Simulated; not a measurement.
Consider the following.

```
CELL_PARAMETERS angstrom
     -1.55630     1.55630     1.55630
      1.55630    -1.55630     1.55630
      1.55630     1.55630    -1.55630
ATOMIC_POSITIONS crystal
  Mo 0.00000 0.00000 0.00000
```

These are LDA, DFPT electron-phonon coupling, linearised Boltzmann equation (plane waves, PAW, scalar-relativistic) values and carry that method's errors. Condition of this run: functional LDA. How the cell was made: relaxed with this functional, without spin-orbit coupling.

**Question.** What phonon-limited resistivity does this give at 300 K?

**Answer.** 5.3 μΩ·cm.

**Question.** How long is the mean free path there?

**Answer.** 12.4 nm, weighted by the current that each state carries. Wires not much wider than this gain resistivity from their walls.

A metal at this level (no band gap). Only scattering by harmonic phonons is included (no impurities, grain boundaries, electron-electron scattering or thermal expansion). Spin-orbit coupling is left out. The squared frequency of the phonon mode least converged on the k mesh is uncertain by nearly half. The run warned that the eigensolver left some states short of its tolerance. Halving the electron mesh (36x36x36) moves the resistivity by up to 2 % at 300 K, the mean free path by up to 2 %. Smearing 0.20 eV; phonons on a 6x6x6 q mesh, which this run doesn't test.
